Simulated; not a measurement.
# SiS2: response to strain

Start from SiS$_{2}$ (space group Ibam, No. 72; made of chains).

```
CELL_PARAMETERS angstrom
     -3.00927     4.69776     2.77242
      3.00927    -4.69776     2.77242
      3.00927     4.69776    -2.77242
ATOMIC_POSITIONS crystal
  S  0.87944 0.80541 0.68485
  S  0.37944 0.69459 0.07403
  S  0.62056 0.30541 0.92597
  S  0.12056 0.19459 0.31515
  Si 0.75000 0.75000 0.00000
  Si 0.25000 0.25000 0.00000
```

Cartesian axes are those of the cell as printed.

Strains are applied to the cell and any free atomic positions relax.

Levels (PAW): PBEsol (420 eV, no SOC); r2SCAN (500 eV, scalar-relativistic without spin-orbit coupling); HSE06 (420 eV, spin-orbit coupling left out).

Band gaps by level, all at the geometries relaxed with PBEsol:

| case | PBEsol | r2SCAN | HSE06 |
|---|---|---|---|
| base | 2.80 eV | 3.28 eV | 4.01 eV |
| isotropic strain −2.34 % | 2.67 eV | 3.15 eV | (withheld) |
| isotropic strain +1.51 % | 2.88 eV | (withheld) | 4.08 eV |
| uniaxial strain ε_yy = +0.32 % | 2.81 eV | 3.29 eV | 4.01 eV |

**Question.** What belongs in the blanks?

**Answer.** 
- isotropic strain −2.34 %, HSE06: 3.86 eV
- isotropic strain +1.51 %, r2SCAN: 3.36 eV

Single points use the geometry relaxed with PBEsol. The hybrid gap comes from the SCF mesh plus the semilocal run's edge points and a few special points and is an upper bound. Whether these cells are dynamically stable was not tested. No dispersion term is included in the PBEsol runs.
